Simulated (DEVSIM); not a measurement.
Structure: illuminated CdTe p-on-n cell, one wavelength, at 400 K.

```tsv
layer (left to right)	material	thickness (μm)	Nd (cm⁻³)	Na (cm⁻³)	τn (s)	τp (s)	absorption coefficient (cm⁻¹)
1	CdTe	0.140	-	3.2e18	3.6e-12	1.2e-11	94000
2	CdTe	0.980	2.3e16	-	3.3e-10	3.3e-10	94000
```

Left contact: ohmic, minority electron recombination velocity 30 cm/s. Right contact: ohmic, minority hole recombination velocity 200 cm/s. Voltage is applied to the left contact. Recombination: SRH at mid-gap, radiative, Auger. Light enters at the left, 6.2e16 photons cm⁻² s⁻¹, one pass, no reflection. Mobility is constant in doping.

This is a model device: material constants are rounded textbook-type values typed into the input, and sizes, dopings and lifetimes were drawn at random. Values at 300 K; Nc and Nv go as T^1.5, mobilities as T to minus their exponent, the gap by Varshni's rule with the affinity fixed.

| parameter | CdTe |
|---|---|
| gap (eV) | 1.5 |
| affinity (eV) | 4.28 |
| permittivity | 10.2 |
| Nc (cm⁻³) | 8e17 |
| Nv (cm⁻³) | 1.8e19 |
| μn (cm²/Vs) | 1000 |
| μp (cm²/Vs) | 80 |
| T exponent of μn | 1.7 |
| T exponent of μp | 1.5 |
| B (cm³/s) | 1e-10 |
| Cn (cm⁶/s) | 1e-30 |
| Cp (cm⁶/s) | 1e-30 |
| Varshni α (eV/K) | 0.00031 |
| Varshni β (K) | 108 |

Model (solved in DEVSIM): 1D drift-diffusion, Boltzmann statistics, complete ionisation; no tunnelling, impact ionisation, image-force lowering or self-heating.

Task: Give the dark forward current.

Result: 
(V (V), J (A/cm²)): (0.05, 1.6e-6); (0.15, 1.1e-5); (0.25, 5.5e-5); (0.35, 0.00026); (0.40, 0.00055); (0.50, 0.0026); (0.60, 0.013); (0.70, 0.066); (0.80, 0.40); (0.90, 3.1); (0.95, 9.6); (1.05, 95); (1.15, 660); (1.25, 3400)
